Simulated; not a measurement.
A 46-atom cell of Te vacancy + Te vacancy in monolayer 1H MoTe2, charge 0, off equilibrium (a step of a relaxation). Method: PBE, PAW (plane waves to 420 eV). 3×3×1 Γ-centred k-points, no spin polarisation. The relaxation began from host sites, with small random moves.

```
46
Lattice="14.221 0.000 0.000 -7.110 12.315 0.000 0.000 0.000 20.000" Properties=species:S:1:pos:R:3 pbc="T T T"
Mo     0.361     1.837     9.997
Mo    -1.758     5.073     9.994
Te     0.064     3.936    11.777
Te     0.065     3.934     8.216
Mo    -3.591     8.246     9.992
Te    -1.793     7.170    11.783
Te    -1.792     7.168     8.204
Mo    -5.333    11.696     9.995
Te    -3.666    10.392    11.776
Te    -3.666    10.395     8.212
Mo     3.192     1.837     9.997
Te     5.157     1.042    11.776
Te     5.155     1.043     8.215
Mo     1.777     5.055     9.996
Te     3.488     3.934    11.777
Te     3.487     3.933     8.214
Mo    -0.008     8.197     9.993
Te     1.776     7.144    11.789
Te     1.777     7.142     8.200
Mo    -1.840    11.316     9.995
Te    -0.029    10.271    11.787
Te    -0.031    10.271     8.201
Mo     7.054     2.051     9.994
Te     8.887     1.033    11.784
Te     8.886     1.034     8.204
Mo     5.309     5.072     9.994
Te     7.096     4.090    11.802
Te     7.094     4.089     8.185
Mo     3.561     8.197     9.994
Te     5.345     7.168    11.783
Te     5.345     7.168     8.204
Mo     1.777    11.289     9.994
Te     3.582    10.270    11.788
Te     3.583    10.270     8.200
Mo    10.718     2.053     9.994
Te    12.616     1.042    11.775
Te    12.618     1.043     8.216
Mo     8.888     5.125     9.992
Te    10.678     4.089    11.803
Te    10.680     4.089     8.184
Mo     7.143     8.244     9.993
Te     8.888     7.192    11.803
Te     8.886     7.192     8.182
Mo     5.392    11.314     9.995
Te     7.218    10.391    11.776
Te     7.218    10.392     8.214
```

Problem. Which atoms (counted from 1) feel the largest forces, and how much energy is released by the end of this relaxation?

Solution. 
| atom | Fx | Fy | Fz | size (eV/Å) |
|---|---|---|---|---|
| Mo8 | -0.01 | 0.24 | 0.00 | 0.24 |
| Mo11 | -0.19 | -0.12 | -0.02 | 0.23 |
| Mo1 | 0.19 | -0.13 | -0.01 | 0.23 |
Relaxation lowers the energy by 0.009 eV.
